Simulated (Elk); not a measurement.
# A self-consistent single point of AuZn (P1, 2 atoms in the cell) with Elk

Computed with Elk with PBE, all-electron FP-LAPW, Elk's shipped species files, default APW+lo basis.

The input file:

```
tasks
  0

xctype
  20

rgkmax
  7.0

rmtscf
  0.91

stype
  0

swidth
  0.00734986

scale
  1.889726125

avec
    3.1500000000    0.0000000000    0.0000000000
    0.0000000000    3.1500000000    0.0000000000
    0.0000000000    0.0000000000    3.1500000000

sppath
  'species/'

atoms
  2   : nspecies
  'Zn.in'   : spfname
  1   : natoms; atposl, bfcmt below
  0.4868120000  0.4968190000  0.4961740000    0.0 0.0 0.0
  'Au.in'   : spfname
  1   : natoms; atposl, bfcmt below
  0.0131880000  0.0031810000  0.0038260000    0.0 0.0 0.0

ngridk
  8 8 8
```

Output (repeated stretches shortened):

```
│ Elk code version 10.2.4 │

All units are atomic (Hartree, Bohr, etc.)

│ Ground-state run starting from atomic densities │

Lattice vectors :
   5.952637294       0.000000000       0.000000000
   0.000000000       5.952637294       0.000000000
   0.000000000       0.000000000       5.952637294

Unit cell volume      :    210.9250995
Brillouin zone volume :    1.176010887

Muffin-tin inner radius fraction :   0.1000000000E-01

Nuclei treated as point charges

Species :    1 (Zn)
 parameters loaded from : Zn.in
 name : zinc
 nuclear charge    :   -30.00000000
 electronic charge :    30.00000000
 atomic mass :    119233.3129
 muffin-tin radius :    2.184000000
 number of radial points in muffin-tin :    497
 atomic positions (lattice), magnetic fields (Cartesian) :
   1 :   0.00000000  0.00000000  0.00000000    0.00000000  0.00000000  0.00000000

Species :    2 (Au)
 parameters loaded from : Au.in
 name : gold
 nuclear charge    :   -79.00000000
 electronic charge :    79.00000000
 atomic mass :    359048.0559
 muffin-tin radius :    2.548000000
 number of radial points in muffin-tin :    697
 atomic positions (lattice), magnetic fields (Cartesian) :
   1 :   0.52637600  0.50636200  0.50765200    0.00000000  0.00000000  0.00000000

Total number of atoms per unit cell :    2

Spin treatment :
 spin-unpolarised

Number of Bravais lattice symmetries :   48
Number of crystal symmetries         :    1
Crystal has no inversion symmetry
Complex Hermitian eigensolver will be used

k-point grid :      8     8     8
k-point offset :    0.000000000       0.000000000       0.000000000
k-point set is reduced with full crystal symmetry group
Total number of k-points :      512

Muffin-tin radius times maximum |G+k| :    7.000000000
 using average radius
Maximum |G+k| for APW functions       :    2.958579882
Maximum (1/2)|G+k|²                   :    4.376597458
Maximum |G| for potential and density :    12.00000000
 potential will be trimmed for |G| > 2 gkmax
Constant for pseudocharge density :    8
Radial integration step length :    4

G-vector grid sizes :     24    24    24
Number of G-vectors :     6187

Maximum angular momentum used for
 APW functions                      :    8
 outer part of muffin-tin           :    6
 inner part of muffin-tin           :    1

Total nuclear charge    :   -109.0000000
Total core charge       :    60.00000000
Total valence charge    :    49.00000000
Total excess charge     :    0.000000000
Total electronic charge :    109.0000000

Effective Wigner radius, rₛ :   0.7730443052

Number of empty states         :    8
Total number of valence states :   33
Total number of core states    :   60

Total number of local-orbitals :   48

Exchange-correlation functional :     20     0     0
 Perdew-Burke-Ernzerhof, Phys. Rev. Lett. 77, 3865 (1996)
 gradient requirement :    1
 generalised gradient approximation (GGA)

Smearing type :    0
 Gaussian
Smearing width :   0.7349860000E-02
Effective electronic temperature (K) :    2320.902224

Mixing type :    3
 Broyden mixing, J. Phys. A: Math. Gen. 17, L317 (1984)

Kohn-Sham potential initialised from atomic data

│ Self-consistent loop started │
│ Loop number : 1 │
 total energy                :     -20833.0390385
│ Loop number : 2 │
 total energy                :     -20833.7028701
RMS change in Kohn-Sham potential (target) :   0.2651820969     (  0.1000000000E-05)
Absolute change in total energy (target)   :   0.6638315508     (  0.1000000000E-03)
│ Loop number : 3 │
 total energy                :     -20834.8033903
RMS change in Kohn-Sham potential (target) :   0.2495093253     (  0.1000000000E-05)
Absolute change in total energy (target)   :    1.266478111     (  0.1000000000E-03)
│ Loop number : 4 │
 total energy                :     -20836.0130798
RMS change in Kohn-Sham potential (target) :   0.2098908075     (  0.1000000000E-05)
Absolute change in total energy (target)   :    1.526309032     (  0.1000000000E-03)
│ Loop number : 5 │
 total energy                :     -20840.5833249
RMS change in Kohn-Sham potential (target) :   0.9520551897E-01 (  0.1000000000E-05)
Absolute change in total energy (target)   :    4.951822339     (  0.1000000000E-03)
│ Loop number : 6 │
 total energy                :     -20843.0051285
RMS change in Kohn-Sham potential (target) :   0.2729551039E-01 (  0.1000000000E-05)
Absolute change in total energy (target)   :    3.659759206     (  0.1000000000E-03)
│ Loop number : 7 │
 total energy                :     -20844.2073331
RMS change in Kohn-Sham potential (target) :   0.9370701236E-03 (  0.1000000000E-05)
Absolute change in total energy (target)   :    2.117144326     (  0.1000000000E-03)
│ Loop number : 8 │
 total energy                :     -20844.2298342
RMS change in Kohn-Sham potential (target) :   0.4595266548E-03 (  0.1000000000E-05)
Absolute change in total energy (target)   :   0.5517872029     (  0.1000000000E-03)
│ Loop number : 9 │
 total energy                :     -20844.2351732
RMS change in Kohn-Sham potential (target) :   0.1689889089E-03 (  0.1000000000E-05)
Absolute change in total energy (target)   :   0.1432858463     (  0.1000000000E-03)
│ Loop number : 10 │
 total energy                :     -20844.2283333
RMS change in Kohn-Sham potential (target) :   0.5788224518E-04 (  0.1000000000E-05)
Absolute change in total energy (target)   :   0.2898155053E-01 (  0.1000000000E-03)
│ Loop number : 11 │
 total energy                :     -20844.2211829
RMS change in Kohn-Sham potential (target) :   0.3197223317E-04 (  0.1000000000E-05)
Absolute change in total energy (target)   :   0.9494127153E-04 (  0.1000000000E-03)
│ Loop number : 12 │
 total energy                :     -20844.2188680
RMS change in Kohn-Sham potential (target) :   0.1183230060E-04 (  0.1000000000E-05)
Absolute change in total energy (target)   :   0.2291127108E-02 (  0.1000000000E-03)
│ Loop number : 13 │
 total energy                :     -20844.2183151
RMS change in Kohn-Sham potential (target) :   0.1329524592E-05 (  0.1000000000E-05)
Absolute change in total energy (target)   :   0.1125676474E-02 (  0.1000000000E-03)
│ Loop number : 14 │
 total energy                :     -20844.2182129
RMS change in Kohn-Sham potential (target) :   0.2693653218E-06 (  0.1000000000E-05)
Absolute change in total energy (target)   :   0.3836395954E-03 (  0.1000000000E-03)
│ Loop number : 15 │
 total energy                :     -20844.2181943
RMS change in Kohn-Sham potential (target) :   0.9137653907E-07 (  0.1000000000E-05)
Absolute change in total energy (target)   :   0.1144989401E-03 (  0.1000000000E-03)
│ Loop number : 16 │
 total energy                :     -20844.2181893
RMS change in Kohn-Sham potential (target) :   0.4586493845E-07 (  0.1000000000E-05)
Absolute change in total energy (target)   :   0.3362022471E-04 (  0.1000000000E-03)
Convergence targets achieved

│ Loop number : 17 │

Energies :
 Fermi                       :     0.315951706756
 sum of eigenvalues          :     -12743.5571703
 electron kinetic            :      23716.3849368
 core electron kinetic       :      22619.5707937
 Coulomb                     :     -44123.2064121
 Coulomb potential           :     -35888.3115725
 nuclear-nuclear             :     -1633.21811531
 electron-nuclear            :     -49091.6650212
 Hartree                     :      6601.67672432
 Madelung                    :     -26179.0506259
 xc potential                :     -571.630534506
 exchange                    :     -431.118448403
 correlation                 :     -6.27826129852
 total energy                :     -20844.2181851

Density of states at Fermi energy :    11.05165725
 (states/Hartree/unit cell)

Estimated indirect band gap :   0.1222614781E-01
 from k-point    245 to k-point    362
Estimated direct band gap   :   0.7541526852E-01
 at k-point    317

Charges :
 core                        :    60.00000000
 valence                     :    49.00000000
 interstitial                :    2.918407097
 muffin-tins (core leakage)
  species :    1 (Zn)
   atom    1                 :    28.46619759     (  0.2963416800E-03)
  species :    2 (Au)
   atom    1                 :    77.61539531     (  0.3834622624E-03)
 total in muffin-tins        :    106.0815929
 total calculated charge     :    108.9884116
 total charge                :    109.0000000
 error                       :   0.1158844882E-01

│ Self-consistent loop stopped │
```

The run converged in 17 iterations. The count includes the last loop, which Elk runs after its targets are met.

The starting cell has typed, rounded lattice constants, without a prior relaxation at this level. Its atoms were displaced at random from the sites of space group no. 221. Spin-orbit coupling is off. Values depend on the basis (sphere radii, cutoffs, local orbitals), which need not be converged. The log's line on a gap gives a spacing of levels on this mesh, which the program prints for metals too.

Cost on one core of a shared machine: roughly 2 min.
